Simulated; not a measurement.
Consider a periodic stack without vacuum, bcc Mo (0 0 1) on zinc-blende InSb (0 0 1) (film strained to the substrate, started from cuts of the bulks and a machine-learned relaxation; slabs In4Sb4 and Mo12, which can lie off the formulas): substrate slab In4Sb4, film Mo12, surface cells [[1, 0], [1, 1]] and [[-1, 1], [-1, -1]], film strained by +5.0 and +5.0 %, outermost planes Sb/In and Mo/Mo as cut, which need not be the usual terminations and can put a slab off its formula. Its start:

```xyz
20
Lattice="4.6934 0.0000 -0.0728 0.0000 4.6934 -0.0646 0.3699 0.4122 22.0002" Properties=species:S:1:pos:R:3 pbc="T T T"
In     4.6011     4.4819     5.3992
In     2.1566     2.7882     2.1966
In     4.9805     5.3226    12.0040
In     2.5578     2.2494     8.8303
Sb     4.5622     2.1009     3.7304
Sb     2.5010     5.0730     0.4424
Sb     4.9036     2.9642    10.4428
Sb     2.2795     4.6038     7.1107
Mo     0.2889     0.6444    15.1166
Mo     2.6374     2.9886    15.0313
Mo     0.2681     2.9868    13.6920
Mo     2.6347     0.6323    13.7904
Mo     0.3535     0.7016    18.0925
Mo     2.6992     3.0463    18.0249
Mo     0.3222     3.0216    16.6065
Mo     2.6735     0.6761    16.6081
Mo     0.4472     0.7581    20.9316
Mo     2.7721     3.1067    20.9265
Mo     0.3900     3.0793    19.6005
Mo     2.7351     0.7314    19.5676
```

The start was prepared with a machine-learned potential, and the result is one local minimum, with the in-plane cell held and forces under 0.04 eV/Å; either slab can end far from its bulk form.

All values below come from PBE (plane waves to 420 eV, PAW). Spin–orbit coupling is left out; the runs are not spin-polarised. Its k-point mesh 7×7×1, Fermi–Dirac width 0.05 eV.

Predict the relaxed interface.


```
Property                                                                                   Result
--------------------------------------------------------------------------------  ---------------
interface area                                                                            22.0 Å²
period                                                                                    19.32 Å
heights between the nearest atoms of the two slabs at the two interfaces          1.71 and 1.71 Å
In–Mo contacts across the interfaces within 1.22 times the sum of covalent radii  10, mean 3.01 Å
Mo–Sb contacts across the interfaces within 1.22 times the sum of covalent radii  10, mean 2.94 Å
```

The InSb slab doesn't stay zinc blende: its eight single-element planes merge in pairs into four planes that each hold In and Sb, and the period shrinks. The heights and contacts are therefore those of Mo on this collapsed InSb, not on zinc-blende InSb.
